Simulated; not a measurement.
System: CsCl-type FeRh. Method: PBEsol (PAW).

Numerical settings: plane-wave cutoff 500 eV, 16×16×16 k mesh, Fermi–Dirac smearing 0.1 eV, G-type antiferromagnetic order (each Fe moment opposed to those of its 6 nearest Fe), scalar-relativistic PAW data made under PBE.

Cell (relaxed at this level):

FeRh is taken in the cubic space group Pm-3m (No. 221), the CsCl type structure, Pearson symbol cP2. Conventional cell: a = b = c = 2.948 Å, α = β = γ = 90.00°. Fe on 1a sees 8 Rh at 2.553 Å and 6 Fe at 2.948 Å. Rh on 1b sees 8 Fe at 2.553 Å and 6 Rh at 2.948 Å. (Neighbours: up to the widest gap in distance over summed covalent radii, below 1.35, at either atom.)
(The calculation used a cell of 4 atoms; values per cell refer to that cell.)

Estimate the magnetic moment (largest site, within a sphere) that the calculation returns.


magnetic moment (largest site, within a sphere): 3.04 μB

The run finds no gap.

Note: the magnetic order was assumed, not searched for or taken from measurement; the cell keeps the symmetry of its start, so it can be a saddle point.

Moments are spin moments.

Static lattice: no zero-point or thermal effects.

The result took about 2.3 core-minutes (a rough figure).

The starting cell was built from the CsCl prototype. CsCl-type FeRh is a known phase, antiferromagnetic at low temperature and ferromagnetic on warming.
